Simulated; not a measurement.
Cost and result by functional for the adsorption energy of O on the 1x1 (110) surface of zinc-blende InP (cut with top plane In + P), one in a 2x1 cell, started at the site 'bridge In-P (span 5.2 Å)', in the program (plane waves, PAW). Single points on the PBE structure, on one kind of machine; costs are rough ratios of the slab run's core time (references not counted) to the cheapest single point. r2SCAN's cost holds its higher cutoff (500 against 420 eV). Differences are taken against r2SCAN for comparison alone: no measured value is at hand, so the table doesn't rank accuracy. The points keep PBE's geometry, so the relaxation of a polaron and the settling of charge on one site are left out.

Model: 21-atom slab, 8.9 Å thick at the start under the adsorbate (thin: gaps and levels are the slab's own), 3x4x1 mesh, Fermi-Dirac 0.01 eV, dipole correction, 8 atoms held, the rest relaxed; no symmetry held; spin-polarised, no spin-orbit, no U, no dispersion correction. The starting moment vanished. At the end it is bonded to P. In PBE it is, or lies within 0.03 eV of, the lowest of the starts that converged. These notes are the PBE run's. r2SCAN: The program's check for a lower electronic state was not made. Adsorption energies are against ½ O2(g). A negative adsorption energy means that the adsorbate is more stable on the surface than in its reference.

```tsv
functional	relative cost	adsorption energy (eV)	less r2SCAN (eV)
RPBE	1	-1.57	0.09
r2SCAN	3	-1.66	0.00
PBE (the relaxed run's value)	–	-1.70	-0.04
```

The values span 0.13 eV, while the single points' costs differ by a factor of roughly 3. Differences are of unrounded values.

The program is an electronic-structure code.
